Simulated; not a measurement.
# Evanescent states of GeTe (R3m, 2 atoms a cell, 28.4 Å³ an atom) along the normal of (001)

Computed with r2SCAN (plane waves, PAW).

No gap correction and no spin-orbit coupling; mid-gap is the computed energy nearest the middle.

Energies count from the highest filled level on a 10×10×10 k-mesh, which lies slightly below the true valence-band top; κ is the least over a 12×12 mesh across the current.

| E (eV) | κ (1/Å) | where |
|---|---|---|
| 0.07 | 0.034 | off Γ |
| 0.12 | 0.060 | off Γ |
| 0.17 | 0.063 | off Γ |
| 0.23 | ___ | off Γ |
| 0.28 | ___ | off Γ |
| 0.33 | 0.063 | off Γ |
| 0.38 | ___ | off Γ |
| 0.42 | ___ | off Γ |
| 0.47 | ___ | off Γ |
| 0.53 | ___ | off Γ |
| 0.57 | 0.044 | off Γ |
| 0.62 | 0.034 | off Γ |
| 0.68 | 0.017 | off Γ |

**Question.** Some entries are withheld; supply them.

**Answer.** 
- 0.23, κ (1/Å): 0.064
- 0.28, κ (1/Å): 0.064
- 0.38, κ (1/Å): 0.061
- 0.42, κ (1/Å): 0.059
- 0.47, κ (1/Å): 0.055
- 0.53, κ (1/Å): 0.050
